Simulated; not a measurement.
**Amorphous silicon (Si72)**

Preparation: random packing, a CHGNet melt and quench, and a DFT relaxation. The hot cell started wider than the set density and was brought back towards it in steps. It is the lowest in DFT energy of 2 quenches. It is a model cell: composition and starting density were chosen by hand, and all elements were melted together. No dispersion term was used. It was annealed in between by ab initio MD, 161 steps of 2.0 fs from 1045 K.

All values below come from PBE, scalar-relativistic without spin-orbit coupling (plane waves to 420 eV, PAW). Geometry, pressure, stress and energy are those of the PBE run. Its sampling: a 2×2×2 Γ-centred mesh; Fermi-Dirac width 0.05 eV; no spin polarisation. The levels at the Fermi energy are partly filled. A closed spacing in one fast-quenched cell at PBE doesn't show the material to be a metal.

- Number of atoms in the cell: 72
- Density (held, not predicted): 2.34 g/cm³
- Volume per atom: 19.96 Å³
- Pressure on a 2×2×2 Γ-centred mesh: 0.28 GPa
- Largest force and stress component on that mesh (the relaxation ran on one k-point at (1/4, 1/4, 1/4)): 0.19 eV/Å and 0.5 GPa
- Energy relative to silicon (lowest mix at this level among the phases computed, not always the ambient ones): 264 meV/atom
- Gap on a 2×2×2 Γ-centred mesh (PBE): within the smearing (under twice its width)

Bonds are counted up to Si-Si 2.72 Å.

```
Property                                                 Value
-----------------------  -------------------------------------
Mean coordination of Si  4.14 (1 with 3, 60 with 4, 11 with 5)
Mean Si-Si bond          2.397 Å (spread 0.070 Å, 149 counted)
Bond angle at Si                     mean 107.6°, spread 17.5°
```

Its density started from a set value of 2.34 g/cm³. The quench (nominally 58 K/ps over its main leg) was far faster than any real one, so the model tends to hold more defects than a real film. A cell of this size samples the disorder only roughly. The volume was held where the preparation left it and the shape relaxed, at a PBE pressure of 0.3 GPa. On a 2×2×2 Γ-centred mesh force components of up to 0.19 eV/Å stay, since the relaxation ran on one k-point at (1/4, 1/4, 1/4).
